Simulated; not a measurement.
The reference is Li2Se in the anti-fluorite structure (space group Fm-3m, No. 225; a = 6.006 Å). Axes: x, y, z lie along the cube axes.

Computed with PBE/PAW, scalar-relativistic without spin-orbit coupling.

It is then changed as follows: the cell is compressed by 3.00 % along z with no lateral relaxation, atoms relaxed at fixed cell.

Task: Predict the stress tensor and what it implies for the stiffness.

Result: Stress of the strained cell less that of the base (GPa, compression positive):
```
   0.58    0.00    0.00
   0.00    0.58    0.00
   0.00    0.00    2.08
```

Then −Δσ_ii/ε with ε = -0.0300 gives secant stiffness values (nonlinear terms included at this strain): C33 ≈ 69 GPa, C13 ≈ 19 GPa and C23 ≈ 19 GPa.

No phonon test of stability was made.
